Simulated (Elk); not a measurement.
**Convergence study of the k-point mesh at a smearing width of 0.05 eV for Sn (Im-3m, 1 atom in the cell)**

```
CELL_PARAMETERS angstrom
     -1.88897     1.88897     1.88897
      1.88897    -1.88897     1.88897
      1.88897     1.88897    -1.88897
ATOMIC_POSITIONS crystal
  Sn 0.00000 0.00000 0.00000
```

Computed with LDA (PW92), all-electron FP-LAPW, Elk's shipped species files, APW+lo basis with extra local orbitals (Elk 10.2.4).

Base settings: xctype = 3; rgkmax = 8; stype = 3; swidth = 0.00367493 Ha; ngridk = 12 12 12; gmaxvr = 14 1/bohr; nxlo = 2; lorbcnd = true; lmaxi = 2.

In this ladder: swidth = 0.00183747 Ha.

The second cell is the first with its lattice scaled by 0.98.

Only quantities that move along the ladder and can be compared are tabulated.

The starting cell comes from a database of computed structures (which also holds hypothetical and non-ambient phases and stackings), without a prior relaxation at this level. Its lattice was rescaled by up to half a per cent. Values depend on the basis (sphere radii, cutoffs, local orbitals), which need not be converged.

```tsv
ngridk	free energy less the last step's (meV/atom)	energy of the compressed cell less the first (meV/atom)
4 4 4	102.97	-11.96
5 5 5	223.82	11.32
6 6 6	-26.76	-11.54
8 8 8	13.10	-9.50
9 9 9	-7.90	-15.34
11 11 11	4.59	-9.09
13 13 13	1.60	-11.25
16 16 16	1.94	-10.59
20 20 20	1.16	-14.58
24 24 24	-0.46	-12.58
29 29 29	0.00	-12.63
```

Coarsest ngridk that holds the free energy within 5 meV/atom of the last step, with all finer ones: 11 11 11; the step before is off by 7.9 meV/atom.

Coarsest ngridk that holds the energy of the compressed cell less the first within 0.5 meV/atom of the last step, with all finer ones: 24 24 24; the step before is off by 2.0 meV/atom.
